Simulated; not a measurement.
## H2O on monolayer 1H WS2, one in a 3x3 cell, started at the site 'top S'

Host crystal: monolayer 1H WS2, with a band gap (PBE, scalar-relativistic without spin-orbit coupling).

Method: PBE (plane waves to 420 eV, PAW).

Model: 30-atom slab, 2x2x1 mesh, Fermi-Dirac 0.01 eV, dipole correction, 1 atoms held, the rest relaxed; no symmetry held; no spin, no spin-orbit, no U, no dispersion correction. At the end no host atom lies within bonding distance. In PBE it is, or lies within 0.03 eV of, the lowest of the starts that converged.

| Item | Value |
|---|---|
| adsorption energy against H2O(g) | -0.020 eV |
| change of the step from the bottom to the top vacuum level, against the clean slab | -0.014 eV |
| energy released by relaxation | 1.45 eV |
| height of the binding atom over the mean of the host atoms within 0.3 Å of the top one | 3.855 Å |
| nearest host atoms of the binding atom | S at 3.87 Å, S at 4.81 Å, S at 4.84 Å |
| largest move of a host atom | 0.00 Å |
| cost | very roughly 10 core-minutes |

A negative adsorption energy means that the adsorbate is more stable on the surface than in its reference.
